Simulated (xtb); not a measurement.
xtb 6.7.1, GFN1-xTB: W(NtBu)(S)(OH)(SH) (CC(C)(C)[N]=[W]([OH])(=[S])[SH]), 20 atoms. The geometry is a generated start, not checked to be a minimum at this level.

```json
{
 "method": "GFN1-xTB",
 "--acc": "1 (default)",
 "--etemp (K)": "300 (default)",
 "detailed input (--input)": "none: ANC optimiser, Lindh (1995) Hessian, microcycle=20, maxdispl=1.0, hlow=0.01 (default)",
 "basis_functions": "76",
 "valence_electrons": "56"
}
```

```xyz
20

W      0.2355     0.6556     2.1667
N     -0.3522     0.2512     0.5418
C     -0.1046    -0.1759    -0.7853
C     -1.3584    -0.0933    -1.6691
C      1.0002     0.7469    -1.3380
C      0.4136    -1.6261    -0.7116
H     -1.1304    -0.4298    -2.6770
H     -2.1458    -0.7205    -1.2573
H     -1.7179     0.9324    -1.7103
H      1.2911     0.4404    -2.3390
H      0.6373     1.7740    -1.3687
H      1.8644     0.6991    -0.6715
H      0.8085    -1.9459    -1.6718
H      1.2005    -1.6737     0.0471
H     -0.3941    -2.2947    -0.4174
S      2.3338     0.0484     2.2861
O      0.0835     2.4243     2.7182
H      0.0247     3.3858     2.7254
S     -0.8627    -1.0150     3.4903
H     -1.8272    -1.3832     2.6412
```

Charge 0 and multiplicity 1 are set for this test and not shown to be the ground state.

The structure is relaxed from this start with --opt LEVEL for the levels crude, sloppy, loose, lax, normal, tight, vtight, extreme, once each. Up to the end of the extreme run atoms move by at most 0.47 Å along an axis.

Question: Choose the cheapest level whose final energy lies within 5 meV of that of extreme.

Answer: sloppy: 12 cycles against 30, ending 2.8 meV above.

```csv
level,cycles,energy above the extreme run (meV),gradient norm (eV/Å)
crude,8,25,0.40
sloppy,12,2.8,0.27
loose,14,1.2,0.15
lax,15,0.75,0.076
normal,18,0.100,0.034
tight,21,0.017,0.015
vtight,30,under 0.01,0.0014
extreme,30,—,0.0014
```
